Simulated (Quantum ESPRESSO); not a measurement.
A self-consistent single point of a (001) slab of Al2Au (cut from a parent of space group no. 225; 6 atoms in the cell) with Quantum ESPRESSO.

Method of the run: PBE, GBRV 1.5 ultrasoft (PBE) pseudopotentials (plane waves; Quantum ESPRESSO).

The change in words: lattice scaled in the plane by 0.98. Reference geometry:
```
Al2Au
1.0
    4.22217     0.00000     0.00000
   -4.22217     4.22217     0.00000
    0.00000     0.00000    20.50350
Al Au
4 2
Direct
  0.50000   0.00000   0.53661
  0.50000   0.50000   0.53661
  0.50000   0.50000   0.39018
  0.50000   0.00000   0.39018
  0.00000   0.00000   0.60982
  0.00000   0.50000   0.46339
```

Reference input (self-consistent single point, DFT, PBE, plane waves, GBRV 1.5 ultrasoft (PBE) pseudopotentials): ecutwfc = 40 Ry; ecutrho = 320 Ry; occupations = smearing; smearing = fd; degauss = 0.0073499 Ry; mixing_mode = local-TF; potentials = {Al: al_pbe_v1.uspp.F.UPF, Au: au_pbe_v1.uspp.F.UPF}; K_POINTS = automatic 10 10 1 0 0 0; conv_thr = 1e-10 Ry; mixing_beta = 0.3. This run's input differs from it in these lines:

```diff
@@ -27,8 +27,8 @@
 ATOMIC_POSITIONS alat
-Al    0.5000000000    0.0000000000    2.6058671399
-Al    0.0000000000    0.5000000000    2.6058671399
-Al    0.0000000000    0.5000000000    1.8947606796
-Al    0.5000000000    0.0000000000    1.8947606796
-Au    0.0000000000    0.0000000000    2.9613960892
-Au    0.5000000000    0.5000000000    2.2503139097
+Al    0.5000000000    0.0000000000    2.6590478963
+Al    0.0000000000    0.5000000000    2.6590478963
+Al    0.0000000000    0.5000000000    1.9334291154
+Al    0.5000000000    0.0000000000    1.9334291154
+Au    0.0000000000    0.0000000000    3.0218325104
+Au    0.5000000000    0.5000000000    2.2962385058
 K_POINTS automatic
@@ -36,4 +36,4 @@
 CELL_PARAMETERS angstrom
-   4.2221660000     0.0000000000     0.0000000000
-  -4.2221660000     4.2221660000     0.0000000000
+   4.1377230000     0.0000000000     0.0000000000
+  -4.1377230000     4.1377230000     0.0000000000
    0.0000000000     0.0000000000    20.5035000000
```

Output, abridged:

```
     Self-consistent Calculation

     iteration #  1     ecut=    40.00 Ry     beta= 0.30

     negative rho (up, down):  6.771E-06 0.000E+00

     total energy              =    -256.80074345 Ry
     estimated scf accuracy    <       0.84353024 Ry

     iteration #  2     ecut=    40.00 Ry     beta= 0.30

     total energy              =    -256.67690913 Ry
     estimated scf accuracy    <       0.40825692 Ry

     iteration #  3     ecut=    40.00 Ry     beta= 0.30

     total energy              =    -256.75117999 Ry
     estimated scf accuracy    <       0.02548986 Ry

   [... 25 blocks of this kind left out ...]

     iteration # 29     ecut=    40.00 Ry     beta= 0.30

     negative rho (up, down):  2.225E-04 0.000E+00

     total energy              =    -256.75032551 Ry
     estimated scf accuracy    <          1.9E-10 Ry

     iteration # 30     ecut=    40.00 Ry     beta= 0.30

     negative rho (up, down):  2.214E-04 0.000E+00
     End of self-consistent calculation

     the Fermi energy is     0.1064 ev

!    total energy              =    -256.75032551 Ry
     estimated scf accuracy    <          9.8E-11 Ry
     smearing contrib. (-TS)   =      -0.00650989 Ry
     internal energy E=F+TS    =    -256.74381562 Ry

     convergence has been achieved in  30 iterations

     negative rho (up, down):  2.214E-04 0.000E+00

     Forces acting on atoms (cartesian axes, Ry/au):

     atom    1 type  1   force =     0.00000000    0.00000000    0.02345625
     atom    2 type  1   force =     0.00000000    0.00000000    0.02345625
     atom    3 type  1   force =     0.00000000    0.00000000   -0.02003471
     atom    4 type  1   force =     0.00000000   -0.00000000   -0.02003471
     atom    5 type  2   force =     0.00000000    0.00000000   -0.01655595
   [... lines left out ...]
     Total force =     0.047661     Total SCF correction =     0.000030
   [... lines left out ...]

     negative rho (up, down):  2.214E-04 0.000E+00
          total   stress  (Ry/bohr**3)                   (kbar)     P=       11.45
   0.00008472  -0.00000000   0.00000000           12.46       -0.00        0.00
  -0.00000000   0.00008472   0.00000000           -0.00       12.46        0.00
   0.00000000   0.00000000   0.00006411            0.00        0.00        9.43

   JOB DONE.
```

The run converged in 30 iterations. Against the reference run the free energy rises by 8.8 meV/atom and the largest force goes from 0.779 to 0.603 eV/Å.

The starting cell comes from a database of computed structures (which also holds hypothetical and non-ambient phases and stackings), without a prior relaxation at this level. The slab is cut from that crystal, and its faces are unrelaxed. Its lattice was rescaled in the plane by a random factor within 2.5 % of one. For this run, on top of that: lattice scaled in the plane by 0.98. The two faces of this cut differ, and no dipole correction was used.

Cost on one core of a shared machine: roughly 6 min.
